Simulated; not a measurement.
The reference is SnS$_{2}$ in the CdI2 type structure (space group P-3m1, No. 164; a = 3.6694 Å, c = 5.8062 Å; layered, stacked along the Cartesian z axis).

Method: PBE-D3(BJ) (plane waves to 420 eV, PAW, no SOC).

Before the change:

- Band gap = 1.27 eV
- Volume per atom = 22.57 Å³

It is then changed as follows: the layers are restacked (one layer a cell, next layer shifted by a/√3 one way, start R-3m; a/√3 is a third of the long diagonal of a hexagonal layer's cell, and shifts in brackets are in units of the in-plane vectors) and relaxed.

Starting cell:

```yaml
crystal:
  lattice:
    - [-1.83470, -3.17779, 0.00000]
    - [-3.66939, 0.00000, 0.00000]
    - [-1.83470, -1.05926, -5.80621]
  atoms:
    - { symbol: S, position: [0.33333, 0.33333, 0.00000] }
    - { symbol: Sn, position: [0.08487, 0.08487, 0.74540] }
    - { symbol: S, position: [0.83640, 0.83640, 0.49080] }
```

What does the calculation give for the energy relative to the base after the change?

The energy grows by 5 meV/atom.

Estimate the effect on the band gap.

The band gap decreases by 0.33 eV (1.27 eV → 0.94 eV).

Predict the new gap character.

The gap character (in this cell's own zone, which can be folded) comes out as indirect, Γ–S₀ (40 % along) → F.

What happens to the volume per atom?

The volume per atom rises by 0.39 Å³ to 22.96 Å³.

No phonon test of stability was made. Labels are those of the standard path for the cell's own space group.

The program is a code for electronic structure.
